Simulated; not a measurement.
The parent structure is ZrIr2 in the cubic Laves (MgCu2 type) structure (space group Fd-3m, No. 227).

```
CELL_PARAMETERS angstrom
      0.00000     3.67323     3.67323
      3.67323     0.00000     3.67323
      3.67323     3.67323     0.00000
ATOMIC_POSITIONS crystal
  Zr 0.50000 0.50000 0.50000
  Zr 0.75000 0.75000 0.75000
  Ir 0.62500 0.12500 0.12500
  Ir 0.12500 0.12500 0.62500
  Ir 0.12500 0.62500 0.12500
  Ir 0.12500 0.12500 0.12500
```

The other end (x = 1) is ZrRe2 in the cubic Laves (MgCu2 type) structure (space group Fd-3m, No. 227; a hypothetical phase, not in the database extracts checked): 17.08 Å³/atom, gap zero; this end may not be an ambient phase.

Computed with PBEsol (plane waves to 420 eV, PAW, no spin-orbit coupling).

For the base:

Shortest interatomic distance: 2.597 Å

Now apply this change: Re replaces 62.5 % of the Ir, ordered in a cell of 12 atoms (starting symmetry Pm) and fully relaxed.

Starting cell:

```xyz
12
Lattice="-3.6989 0.0000 -3.6989 -3.6989 0.0000 3.6989 0.0000 7.3978 0.0000" Properties=species:S:1:pos:R:3 pbc="T T T"
Zr     0.0000     3.6989     0.0000
Zr    -3.6989     0.0000     0.0000
Zr    -1.8495     5.5484    -1.8495
Zr    -1.8495     1.8495     1.8495
Ir    -2.7742     2.7742    -0.9247
Re    -6.4731     6.4731    -0.9247
Ir    -4.6236     2.7742     0.9247
Re    -4.6236     6.4731    -2.7742
Re    -0.9247     0.9247    -0.9247
Re    -4.6236     4.6236    -0.9247
Ir    -2.7742     0.9247    -2.7742
Re    -2.7742     4.6236     0.9247
```

Q: Estimate the effect on the shortest interatomic distance and mixing energy.

A: The shortest interatomic distance falls by 0.050 Å (2.597 Å → 2.547 Å); the mixing energy comes out as -0.01 eV/atom (to 0.01 eV only: unlike meshes or grids) (against an end that may be hypothetical).

These are small ordered cells, not random alloys; other orderings at the same x differ. Stability against distortions was not tested. The final runs are not spin-polarised.

The program is a code for electronic structure.
